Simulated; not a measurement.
Start from TlBiS₂ (space group R-3m, No. 166; a = 4.157 Å, c = 22.334 Å (hexagonal axes)). Axes: x lies along a and z along c of the hexagonal cell.

Structures relaxed with PBE (PAW, scalar-relativistic without spin-orbit coupling).

Base:

Simulated powder pattern, Cu Kα1, λ = 1.54056 Å (kinematic, ideal powder, no thermal factors, no anomalous dispersion; the 8 strongest lines at most, above 2 %, up to 2θ = 90°):

```csv
2θ (°),I/Imax (%),hkl
23.89,30,(006)
25.98,70,(012)
29.50,100,(104)
40.87,40,(018)
43.50,35,(110)
50.23,27,(116)
53.44,19,(024)
67.49,17,(1 1 12)
```

It is then changed as follows: uniaxial strain ε_zz = −1.20 %, all other strain components held at zero, atoms relaxed at fixed cell.

After the change:

Simulated powder pattern, Cu Kα1, λ = 1.54056 Å (kinematic, ideal powder, no thermal factors, no anomalous dispersion; the 8 strongest lines at most, above 2 %, up to 2θ = 90°):

```tsv
2θ (°)	I/Imax (%)	hkl
24.18	29	(006)
26.01	71	(012)
29.60	100	(104)
41.19	40	(018)
43.50	36	(110)
50.39	27	(116)
53.50	19	(024)
68.01	17	(1 1 12)
```

The indices refer to the base's conventional cell; one index is shown for lines that coincide.

No phonon test of stability was made.
